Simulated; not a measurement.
Base system: an 8-atom supercell of Au in the fcc (Cu type) structure (space group Fm-3m, No. 225; a = 4.157 Å) at its relaxed geometry.

The values are results of DFT with PBE, PAW potentials and a 420 eV plane-wave cutoff, spin-orbit coupling left out, earlier PAW set, not measurements.

Base values:

| Property | Result |
|---|---|
| Pressure | 0.0 GPa |

Now apply this change: one H atom is added in an open site, starting 2.08 Å from the nearest host atom, atoms relaxed at fixed cell, starting from a slightly rattled geometry.

Problem. What does the calculation give for the final site of the added atom, largest displacement of a host atom from its site in the perfect cell and pressure after the change?

Solution. The final site of the added atom is 3 Au at 1.81 Å; the largest displacement of a host atom from its site in the perfect cell amounts to 0.07 Å; the pressure goes from zero to 5.0 GPa.

The cell is small, so the values are those of an ordered compound at a high defect concentration; dilute-limit values will differ. All final runs are without spin polarisation. The defect cell is not spin-polarised.
